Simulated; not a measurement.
```yaml
crystal:
  lattice:
    - [10.65995, 0.00000, 0.00000]
    - [-5.32997, 9.23179, 0.00000]
    - [0.00000, 0.00000, 26.83000]
  atoms:
    - { symbol: Se, position: [0.33333, 0.66667, 0.33635] }
    - { symbol: Se, position: [0.19030, 0.95232, 0.33633] }
    - { symbol: Se, position: [0.47616, 0.38093, 0.33626] }
    - { symbol: Se, position: [0.76202, 0.80970, 0.33633] }
    - { symbol: Se, position: [0.61907, 0.09524, 0.33626] }
    - { symbol: Se, position: [0.90476, 0.52384, 0.33626] }
    - { symbol: Se, position: [0.04768, 0.23798, 0.33633] }
    - { symbol: In, position: [0.38095, 0.90488, 0.38451] }
    - { symbol: In, position: [0.23823, 0.19049, 0.38458] }
    - { symbol: In, position: [0.52393, 0.61905, 0.38451] }
    - { symbol: In, position: [0.80951, 0.04774, 0.38458] }
    - { symbol: In, position: [0.66667, 0.33333, 0.38448] }
    - { symbol: In, position: [0.95226, 0.76177, 0.38458] }
    - { symbol: In, position: [0.09512, 0.47607, 0.38451] }
    - { symbol: In, position: [0.38084, 0.90457, 0.48862] }
    - { symbol: In, position: [0.23817, 0.19048, 0.48872] }
    - { symbol: In, position: [0.52373, 0.61916, 0.48862] }
    - { symbol: In, position: [0.80952, 0.04769, 0.48872] }
    - { symbol: In, position: [0.66667, 0.33333, 0.48862] }
    - { symbol: In, position: [0.95231, 0.76183, 0.48872] }
    - { symbol: In, position: [0.09543, 0.47627, 0.48862] }
    - { symbol: Se, position: [0.33333, 0.66667, 0.53681] }
    - { symbol: Se, position: [0.19037, 0.95215, 0.53678] }
    - { symbol: Se, position: [0.47642, 0.38122, 0.53674] }
    - { symbol: Se, position: [0.76178, 0.80963, 0.53678] }
    - { symbol: Se, position: [0.61878, 0.09520, 0.53674] }
    - { symbol: Se, position: [0.90480, 0.52358, 0.53674] }
    - { symbol: Se, position: [0.04785, 0.23822, 0.53678] }
    - { symbol: B, position: [0.31579, 0.78941, 0.66430] }
    - { symbol: B, position: [0.42105, 0.05263, 0.66378] }
    - { symbol: B, position: [0.26317, 0.15788, 0.66427] }
    - { symbol: B, position: [0.36842, 0.42103, 0.66375] }
    - { symbol: B, position: [0.47363, 0.68421, 0.66430] }
    - { symbol: B, position: [0.57897, 0.94738, 0.66375] }
    - { symbol: B, position: [0.52629, 0.31580, 0.66375] }
    - { symbol: B, position: [0.63158, 0.57895, 0.66378] }
    - { symbol: B, position: [0.73684, 0.84208, 0.66369] }
    - { symbol: B, position: [0.84212, 0.10529, 0.66427] }
    - { symbol: B, position: [0.68420, 0.21049, 0.66375] }
    - { symbol: B, position: [0.78951, 0.47371, 0.66375] }
    - { symbol: B, position: [0.89471, 0.73683, 0.66427] }
    - { symbol: B, position: [0.00000, 0.00000, 0.66332] }
    - { symbol: B, position: [0.94737, 0.36842, 0.66378] }
    - { symbol: B, position: [0.05262, 0.63158, 0.66375] }
    - { symbol: B, position: [0.15792, 0.89476, 0.66369] }
    - { symbol: B, position: [0.10524, 0.26316, 0.66369] }
    - { symbol: B, position: [0.21059, 0.52637, 0.66430] }
    - { symbol: N, position: [0.33333, 0.66667, 0.66603] }
    - { symbol: N, position: [0.43858, 0.92978, 0.66338] }
    - { symbol: N, position: [0.28076, 0.03511, 0.66466] }
    - { symbol: N, position: [0.38592, 0.29822, 0.66462] }
    - { symbol: N, position: [0.49121, 0.56142, 0.66338] }
    - { symbol: N, position: [0.59646, 0.82455, 0.66347] }
    - { symbol: N, position: [0.54385, 0.19300, 0.66346] }
    - { symbol: N, position: [0.64915, 0.45615, 0.66346] }
    - { symbol: N, position: [0.75436, 0.71924, 0.66466] }
    - { symbol: N, position: [0.85966, 0.98249, 0.66343] }
    - { symbol: N, position: [0.70178, 0.08771, 0.66462] }
    - { symbol: N, position: [0.80700, 0.35085, 0.66346] }
    - { symbol: N, position: [0.91229, 0.61408, 0.66462] }
    - { symbol: N, position: [0.01751, 0.87717, 0.66343] }
    - { symbol: N, position: [0.96489, 0.24564, 0.66466] }
    - { symbol: N, position: [0.07022, 0.50879, 0.66338] }
    - { symbol: N, position: [0.17545, 0.77191, 0.66347] }
    - { symbol: N, position: [0.12283, 0.14034, 0.66343] }
    - { symbol: N, position: [0.22809, 0.40354, 0.66347] }
```

Calculation: PBE+D3(BJ) (plane waves to 420 eV, PAW). Spin–orbit coupling is left out; PBE gaps are too small against experiment. Its k-point mesh 3×3×1, Fermi–Dirac width 0.01 eV. A dipole correction is on.

Task: Name the layers and their stacking, and give its binding, gap and band alignment.

Result: HBN (√19×√19) on InSe (√7×√7), twisted by 17.5° (layers strained to one cell).
- step of the vacuum level across the stack (top less bottom): -0.21 eV
- in-plane strain of hBN against the same sheet relaxed alone: -2.5 %
- interaction energy of the frozen layers: -15.5 meV/Å²
- interaction energy without the D3 term at this geometry: +2.8 meV/Å²
- PBE gap over the mesh and listed points off it: 1.55 eV
- valence and conduction edges under the vacuum level of the lower face: 5.91 and 4.36 eV
- valence and conduction offsets, upper less lower, from the shift of the potential inside the sheets: +0.06 and +3.04 eV
- pair of offsets from the separate layers' vacuum levels: +0.29 and +3.27 eV
